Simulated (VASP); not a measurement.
# LiCl: energy against strain

LiCl (rock salt, Fm-3m, 16.211 Å³/atom and stress up to 0.02 GPa in the relaxed cell, cube axes along x, y and z) under an equal strain ε along x and y, with z held. PBEsol in VASP (plane waves, PAW), 600 eV, 10×10×10 Γ-centred mesh, Gaussian smearing 0.05 eV; ions are relaxed, or left where forces stay under 0.02 eV/Å, within the symmetry of each cell.

Here s stands for strain and y for E less E0.

| strain (%) | E less E0 (meV/atom) |
|---|---|
| -1.50 | 2.33 |
| -1.00 | 1.07 |
| -0.50 | 0.31 |
| 0.00 | 0.00 |
| 0.50 | 0.13 |
| 1.00 | 0.66 |
| 1.50 | 1.58 |
| 3.00 | ? |

### Question
Using a parabola, estimate the missing y at s = 3.00 from the other rows, showing the fit.

### Answer
Least squares gives y = 0.000 - 0.2321·s + 0.8681·s². The linear term isn't a real stress of the relaxed cell: at a fixed cutoff the number of plane waves changes with the cell, which tilts the curve (Pulay stress), and the term also takes up part of the cubic one left out. Residuals (row less fit): 0.029, -0.030, -0.023, 0.000, 0.029, 0.024, -0.025; standard error 0.033 (degrees of freedom: 4). Twice the quadratic coefficient over the volume, 2 × 0.8681 meV × 10⁴ × 0.1602 / 16.211 Å³, is the elastic constants 2(C11 + C12) = 172 ± 3 GPa (± standard error of the fit, which holds the terms cut off). At the withheld row, y = 0.000 - 0.2321 × 3.0 + 0.8681 × 3.0² = 7.117 meV/atom. The calculation gives 6.40 meV/atom, 0.717 meV/atom below the prediction (11.2 % of the range of y in the table). The row lies outside the fitted rows, so this is an extrapolation. From the scatter of the fitted rows alone, a prediction at this place has a standard error of 0.126 meV/atom, so the miss is 5.7 times that.

A polynomial of degree 3 through the 12 other runs of the series gives 6.37 there, so most of the miss is curvature that the fit leaves out. Rows are the converged runs of the series near zero and its far end, less any whose ions stayed unrelaxed beside relaxed ones; series whose fitted rows scatter by over a few per cent of the range, as at a crossing or softening among them, aren't shown in this form. Most that stay on the fit to the last digits aren't either.
